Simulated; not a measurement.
Adsorption energy and surface dipole of H2 on the (10-10) surface of alpha quartz (every outer O closed by H; a constructed slab, bottom: O), one in a cell of 28 Å², started at the site 'over H at depth 0.9 Å', worked from the runs' numbers; total energies count from the potentials' own zero.

Host crystal: alpha quartz, with a band gap (PBE, scalar-relativistic without spin-orbit coupling).

Level of theory: PBE with D3(BJ) dispersion (plane waves to 420 eV, PAW).

Set-up: 29 atoms, 12.2 Å thick at the start with caps and adatoms under the adsorbate (thin: gaps and levels are the slab's own); mesh 4x4x1; 0.01 eV smearing; dipole correction on; 13 atoms held, the rest relaxed; no symmetry held; no spin, no spin-orbit, no U. At the end no host atom lies within bonding distance. In D3-corrected PBE it is, or lies within 0.03 eV of, the lowest of the starts that converged.

```tsv
quantity	value
slab with the adsorbate	-13651.476 eV
clean slab, same cell and mesh	-13619.611 eV
reference, H2(g)	-31.747 eV
area of the cell	27.66 Å²
change of the step from the bottom to the top vacuum level	-0.031 eV
```

**Question.** What is the adsorption energy against this reference?

**Answer.** E(slab + adsorbate) − E(slab) − E(reference) = -0.12 eV, so in this state the adsorbate is more stable than in the reference, at a coverage of 3.61 a nm².
